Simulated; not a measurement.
A computed series for Cs2AgBiBr6: pressure series

Consider Cs$_{2}$AgBiBr$_{6}$ (space group Fm-3m, No. 225; a = 11.344 Å).

Cell and atoms are relaxed at each pressure.

Calculations: Kohn–Sham DFT with the r2SCAN functional, run with PAW and 500 eV plane waves, without spin-orbit coupling, earlier PAW set.

```csv
case,shortest interatomic distance,hole mass,band gap,smallest direct gap
base,2.815 Å,"0.20 mₑ along k, 0.76 mₑ across (at X)",1.67 eV,2.70 eV
pressure −2 GPa,2.917 Å,"0.25 mₑ along k, 0.99 mₑ across (at X)",1.89 eV,2.72 eV
pressure −1 GPa,2.877 Å,"0.22 mₑ along k, 0.84 mₑ across (at X)",1.76 eV,2.71 eV
pressure 1.8 GPa,2.741 Å,"0.17 mₑ along k, 0.68 mₑ across (at X)",1.56 eV,2.70 eV
pressure 4.2 GPa,2.673 Å,"0.16 mₑ along k, 0.61 mₑ across (at X)",1.44 eV,2.75 eV
pressure 9 GPa,2.584 Å,"0.13 mₑ along k, 0.54 mₑ across (at X)",1.25 eV,2.72 eV
pressure 18 GPa,2.484 Å,"0.11 mₑ along k, 0.46 mₑ across (at X)",0.95 eV,2.62 eV
pressure 30 GPa,2.401 Å,"0.089 mₑ along k, 0.39 mₑ across (at X)",0.62 eV,2.36 eV
pressure 45 GPa,2.330 Å,"0.073 mₑ along k, 0.34 mₑ across (at X)",0.26 eV,2.04 eV
pressure 60 GPa,2.279 Å,–,zero,–
```

The mesh was chosen for an insulator and is coarse for the gapless case. With Bi present, leaving out spin-orbit coupling can change the band edges. Load acts through the strain it causes; cell and atoms are relaxed under it. Effective masses come from finite differences of ±0.01 Å⁻¹. Along k means along the line from Γ to the band edge. Whether these cells are dynamically stable was not tested. Competing high-pressure phases were not computed. No Hubbard U is applied, and correlation can decide whether such a compound is a metal. The final runs are not spin-polarised. The zero or small gap of Cs2AgBiBr6 under pressure 45 GPa and Cs2AgBiBr6 under pressure 60 GPa can change with the level of theory.
